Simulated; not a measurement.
**How far PBE and r2SCAN part for Cs2O2, pressure 1.5 GPa**

Consider Cs2O2 (space group Immm, No. 71; a = 4.3777 Å, b = 6.5867 Å, c = 7.6433 Å; a cell from a computed database, its experimental status unchecked; with O–O pairs, as in a peroxide).

(Cell as relaxed with PBE.)

Levels (PAW, earlier PAW set): PBE (420 eV, scalar-relativistic without spin-orbit coupling); r2SCAN (500 eV, no spin-orbit coupling).

Each level relaxes its own structure.

```csv
base,PBE,r2SCAN
volume per atom,27.55 Å³,26.29 Å³
band gap,1.67 eV,2.13 eV
```

The change: cell and atoms relaxed at a pressure of 1.5 GPa.

```csv
quantity,PBE,r2SCAN
shift of the gap caused by the change,+0.13 eV,+0.12 eV
band gap,1.80 eV,2.25 eV
smallest direct gap,1.87 eV,2.32 eV
```

PBE's band gap lies 0.444 eV below r2SCAN's; PBE's smallest direct gap lies 0.45 eV below r2SCAN's. Neither level is exact; r2SCAN is the comparison here, not a measurement.

Load acts through the strain it causes; cell and atoms are relaxed under it. Stability against distortions was not tested.
